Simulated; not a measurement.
Take Mg$_{2}$Sn (space group Fm-3m, No. 225; a = 6.816 Å) as the base.

The other end (x = 1) is Be$_{2}$Sn (space group Fm-3m, No. 225; a hypothetical phase, not in the database extracts checked): 16.36 Å³/atom, gap zero; this end may not be an ambient phase.

Level of theory: PBE (PAW, scalar-relativistic without spin-orbit coupling).

Before the change:

```
Property  Value
--------  -----
Band gap   zero
```

Now apply this change: a fraction x = 0.75 of the Mg sites is given to Be, ordered in a cell of 6 atoms (starting symmetry P-4m2) and fully relaxed.

Starting cell:

```
MgBe3Sn2
1.0
    0.00000    -3.04745    -3.04745
    0.00000    -3.04745     3.04745
   -6.09490     0.00000     0.00000
Sn Mg Be
2 1 3
Direct
  0.00000   0.00000   0.00000
  0.50000   0.50000   0.50000
  0.50000   0.00000   0.75000
  0.00000   0.50000   0.25000
  0.50000   0.00000   0.25000
  0.00000   0.50000   0.75000
```

Question: Estimate the effect on the mixing energy.

Answer: The mixing energy amounts to +0.08 eV/atom (to 0.01 eV only: unlike meshes or grids) (against an end that may be hypothetical).

Question: What does the calculation give for the deviation of the volume from the linear after the change?

Answer: The deviation of the volume from the linear (Vegard-type) interpolation amounts to -0.4 %.

Question: Predict the new band gap.

Answer: The band gap stays zero.

Each cell is one ordered arrangement of few atoms, which overstates ordering effects compared with a random alloy. Stability against distortions was not tested.
